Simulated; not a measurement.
Here is the system:

```yaml
crystal:
  lattice:
    - [4.75850, 0.00000, 0.00000]
    - [0.00000, 4.82512, 0.00000]
    - [0.00000, 0.00000, 3.20012]
  atoms:
    - { symbol: Sn, position: [0.50000, 0.50000, 0.50000] }
    - { symbol: Sn, position: [0.00000, 0.00000, 0.00000] }
    - { symbol: O, position: [0.30459, 0.30766, 0.00000] }
    - { symbol: O, position: [0.69541, 0.69234, 0.00000] }
    - { symbol: O, position: [0.80459, 0.19234, 0.50000] }
    - { symbol: O, position: [0.19541, 0.80766, 0.50000] }
```

No spin polarisation.

Level of theory: r2SCAN, PAW, 500 eV (without spin-orbit coupling), earlier PAW set. Settings: 7×7×10 k-points, 0.05 eV Fermi–Dirac smearing.

Task: Predict the electron mass.

Result: 0.19 mₑ along z, 0.22 mₑ across (at Γ).

Task: What is the computed gap character?

Result: Direct at Γ.

Task: Estimate the space group.

Result: Pnnm (No. 58).

The cells carry an imposed strain or load. Masses are band curvatures over ±0.01 Å⁻¹ around the edge. Stability against distortions was not tested. The cell was made from SnO$_{2}$ in the rutile structure (space group P4_2/mnm, No. 136) by this change: uniaxial strain ε_yy = +1.40 %.
